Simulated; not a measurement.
Consider SnSe in the GeS type structure (space group Pnma, No. 62; layered, stacked along the Cartesian x axis).

```xyz
8
Lattice="11.5358 0.0000 0.0000 0.0000 4.1209 0.0000 0.0000 0.0000 4.5782" Properties=species:S:1:pos:R:3 pbc="T T T"
Sn     1.3611     1.0302     0.5333
Sn     4.4068     3.0907     2.8224
Sn    10.1747     3.0907     4.0449
Sn     7.1290     1.0302     1.7558
Se     9.8461     1.0302     2.2219
Se     7.4576     3.0907     4.5110
Se     1.6897     3.0907     2.3563
Se     4.0782     1.0302     0.0672
```

Calculations: r2SCAN+rVV10 (PAW; 500 eV plane waves; without spin-orbit coupling).

Before the change:

The smallest direct gap is 1.18 eV.

Modification: the cell is scaled by 0.9926 in all directions; the atoms relax in the strained cell.

Question: Estimate the effect on the smallest direct gap and on the fundamental (indirect) gap, with the latter's mean deformation potential ΔEg/Δln V.

Answer: The smallest direct gap drops by 0.07 eV, from 1.18 eV to 1.11 eV; the fundamental (indirect) gap drops from 0.89 eV to 0.77 eV, so that its mean deformation potential ΔEg/Δln V amounts to +5.4 eV.

Whether these cells are dynamically stable was not tested.
